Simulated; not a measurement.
```xyz
36
Lattice="3.4010 0.0000 0.0000 0.0000 4.8089 0.0000 0.0000 0.0000 29.4362" Properties=species:S:1:pos:R:3 pbc="T T T"
B      0.0000    -0.2519    -0.1332
As     1.7005     0.9661     0.1266
B      1.7005     2.1565     1.8015
As     0.0000     3.3640     1.7041
B      0.0000    -0.2408     3.4304
As     1.7005     0.9598     3.4773
B      1.7005     2.1585     5.1648
As     0.0000     3.3612     5.1461
B      0.0000    -0.2427     6.8564
As     1.7005     0.9602     6.8564
B      1.7005     2.1585     8.5480
As     0.0000     3.3612     8.5667
B      0.0000    -0.2408    10.2824
As     1.7005     0.9598    10.2355
B      1.7005     2.1565    11.9113
As     0.0000     3.3640    12.0087
B      0.0000    -0.2519    13.8460
As     1.7005     0.9661    13.5862
Ga     1.7005     2.6549    15.3305
N      0.0000     3.8245    15.2193
Ga     0.0000     0.2717    16.8357
N      1.7005     1.4297    16.8935
Ga     1.7005     2.6652    18.4500
N      0.0000     3.8386    18.4079
Ga     0.0000     0.2608    19.9979
N      1.7005     1.4315    20.0094
Ga     1.7005     2.6638    21.5745
N      0.0000     3.8377    21.5745
Ga     0.0000     0.2608    23.1510
N      1.7005     1.4315    23.1396
Ga     1.7005     2.6652    24.6990
N      0.0000     3.8386    24.7411
Ga     0.0000     0.2717    26.3132
N      1.7005     1.4297    26.2554
Ga     1.7005     2.6549    27.8185
N      0.0000     3.8245    27.9296
```

These are PBE (plane waves to 420 eV, PAW) values and carry that method's errors. Spin–orbit coupling is left out; PBE gaps are too small against experiment. Its k-point mesh 7×5×1, Fermi–Dirac width 0.01 eV.

This cell holds two materials in layers. Name them, and give its gap.

A (110) superlattice of 9 layers of BAs and 9 of GaN (both in the zinc blende type), in-plane lattice that of BAs; the cell holds B9As9Ga9N9 (GaN held in this type, which need not be the stable form).
| Quantity | Result |
|---|---|
| strain of bulk GaN held on this lattice, in plane and along the normal | +5.74 and +5.72 %, then -2.29 % |
| PBE gap of the superlattice over the mesh and listed points off it | under 0.05 eV |
